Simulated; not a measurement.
PtS2 under a change: pressure −1 GPa

The parent structure is PtS2 in the CdI2 type structure (space group P-3m1, No. 164; a = 3.584 Å, c = 4.656 Å; layered, stacked along the Cartesian z axis).

Perturbation: hydrostatic tension (pressure −1 GPa).

Calculations: PBE-D3(BJ) (PAW; 420 eV plane waves; without spin-orbit coupling). Settings: 15×15×10 k-points, 0.05 eV Fermi–Dirac smearing.

- Volume per atom = 17.82 Å³ (base 17.26 Å³)
- Density = 8.05 g/cm³ (base 8.31 g/cm³)
- Lattice parameter a = 3.586 Å (base 3.584 Å)
- c/a ratio = 1.339 (base 1.299)
- Shortest interatomic distance = 2.398 Å (base 2.395 Å)
- Enthalpy H = E + PV relative to the base's energy = -0.11 eV/atom
- Band gap = 0.25 eV (base zero)
- Gap character = indirect, Γ → k = (0, 0.267, -0.300) in the run's primitive reciprocal basis (base absent)
- Hole mass = 0.35 mₑ along z (across the layers), 0.77 mₑ in the layer plane (at Γ)
- Valence-band top at Γ (three highest levels, from the VBM) = 0.00, -1.46, -1.46 eV

Cost of the whole job for the changed cell (relaxation, final SCF and bands): about 2.1 core-minutes (a rough figure).

Spin-orbit coupling, missing from the scalar runs, can matter with Pt. Load acts through the strain it causes; cell and atoms are relaxed under it. Effective masses come from finite differences of ±0.01 Å⁻¹. No phonon test of stability was made. The final runs are not spin-polarised. The zero or small gap of PtS2 can change with the level of theory.
